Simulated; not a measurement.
Take GaN in the wurtzite structure (space group P6_3mc, No. 186; a = 3.183 Å, c = 5.184 Å) as the base.

The values are results of DFT with r2SCAN, PAW potentials and a 500 eV plane-wave cutoff, without spin-orbit coupling, not measurements.

Base values:

```
Item                       Value
-------------------  -----------
Gap character        direct at Γ
Lattice parameter a      3.183 Å
```

The change: full substitution Ga → As; the structure is relaxed again.

Tabulated Pauling electronegativity and covalent radius: Ga 1.81, 1.22 Å; As 2.18, 1.19 Å.

Problem. What happens to the gap character?

Solution. The gap character becomes indirect, M–K (67 % along) → K–Γ (71 % along) (base: direct at Γ).

Problem. What happens to the lattice parameter a?

Solution. The lattice parameter a increases by 0.696 Å to 3.879 Å.

Stability against distortions was not tested. As relaxed here, AsN is a hypothetical phase, not in the database extracts checked. AsN changed shape or symmetry markedly on relaxing and may have left the parent's structure type.
